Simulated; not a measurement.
Consider Li$_{2}$S in the anti-fluorite structure (space group Fm-3m, No. 225; a = 5.6549 Å). Axes: x, y, z lie along the cube axes.

Level of theory: PBEsol (PAW; 420 eV plane waves; without spin-orbit coupling).

Modification: tensor shear ε_xy = +1.71 % (engineering shear γ = 0.0342); the atoms relax in the strained cell.

Task: Predict the stress tensor and what it implies for the stiffness.

Result: Stress of the strained cell less that of the base (GPa, compression positive):
```
   0.04   -1.17    0.00
  -1.17    0.04    0.00
   0.00    0.00    0.04
```

Then −Δσ/γ with γ = 2ε = 0.0342 gives secant stiffness values (nonlinear terms included at this strain): C66 ≈ 34 GPa.

Whether these cells are dynamically stable was not tested.
